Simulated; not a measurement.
System: tetragonal perovskite PbTiO₃. Method: dielectric-dependent PBE hybrid (PAW).

Run with plane-wave cutoff 460 eV, 6×6×6 k mesh, Fermi–Dirac smearing 0.01 eV, no spin polarisation, scalar-relativistic PAW data made under PBE.

Cell (measured lattice):

```
PbTiO3
1.0
    3.90400     0.00000     0.00000
    0.00000     3.90400     0.00000
    0.00000     0.00000     4.15200
Ti Pb O
1 1 3
Direct
  0.50000   0.50000   0.53652
  0.00000   0.00000   0.99549
  0.50000   0.50000   0.11059
  0.00000   0.50000   0.61570
  0.50000   0.00000   0.61570
```

Q: Estimate the band gap, smallest direct gap on the k points sampled and Γ–Γ gap that the calculation returns.

A: 
* **band gap**: 2.78 eV (on the SCF k mesh)
* **smallest direct gap on the k points sampled**: 3.26 eV
* **Γ–Γ gap**: 4.45 eV

Note: cell and atoms aren't relaxed at this level (largest force component 0.23 eV/Å, pressure 1.3 GPa).

Spin–orbit coupling is not included; with these elements it can move the gap by several tenths of an eV or more.

Static lattice: no zero-point or thermal effects.

Computing time: about 3 core-minutes (a rough figure).
